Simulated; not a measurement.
A stack in vacuum: Rh-slab (2×2) on TaN(111), N-ended-slab (√3×√3), started at antiparallel, no shift (layers strained to one cell); the local minimum reached from a spacing of 1.7 Å, and another start can end elsewhere.

Computed with PBE+D3(BJ) (plane waves to 420 eV, PAW). Spin–orbit coupling is left out; the runs are not spin-polarised. Its k-point mesh 7×7×1, Fermi–Dirac width 0.05 eV. A dipole correction is on.

Question: Predict its spacing and binding.

Answer: The gap between facing atomic planes comes out as 1.98 Å. The step of the vacuum level across the stack (top less bottom) is -0.08 eV and the in-plane strain of Rh-slab against the same thin slab relaxed alone is +1.8 %. The interaction energy of the frozen layers is -204.2 meV/Å² and the interaction energy without the D3 term at this geometry is -114.9 meV/Å². The work functions of the lower and upper faces is 5.19 and 5.11 eV.
